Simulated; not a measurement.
Pressure series in Ga2O3

Take Ga2O3 in the corundum structure (space group R-3c, No. 167; a = 5.058 Å, c = 13.624 Å (hexagonal axes)) as the base.

Cell and atoms are relaxed at each pressure.

Calculations: PBE, no SOC, earlier PAW set.

Notes on the quantities. electron mass: principal values.

| case | volume per atom | electron mass |
|---|---|---|
| base | 10.06 Å³ | 0.21 mₑ (at Γ) |
| pressure −2 GPa | 10.17 Å³ | [?] |
| pressure −1 GPa | 10.11 Å³ | 0.21 mₑ (at Γ) |
| pressure 0.9 GPa | [?] | 0.21 mₑ (at Γ) |
| pressure 2.1 GPa | 9.96 Å³ | 0.21 mₑ (at Γ) |
| pressure 4.5 GPa | 9.85 Å³ | 0.22 mₑ (at Γ) |
| pressure 9 GPa | [?] | 0.23 mₑ (at Γ) |
| pressure 15 GPa | 9.43 Å³ | 0.24 mₑ (at Γ) |
| pressure 22.5 GPa | 9.17 Å³ | 0.26 mₑ (at Γ) |
| pressure 30 GPa | 8.95 Å³ | 0.27 mₑ (at Γ) |

Problem. Complete the table.

Solution. 
- pressure −2 GPa, electron mass: 0.20 mₑ (at Γ)
- pressure 0.9 GPa, volume per atom: 10.02 Å³
- pressure 9 GPa, volume per atom: 9.65 Å³

The levels and masses belong to the bands next to the band gap. Load acts through the strain it causes; cell and atoms are relaxed under it. Masses are band curvatures over ±0.01 Å⁻¹ around the edge. One number stands for values within 4 % of each other. Whether these cells are dynamically stable was not tested. Competing high-pressure phases were not computed.
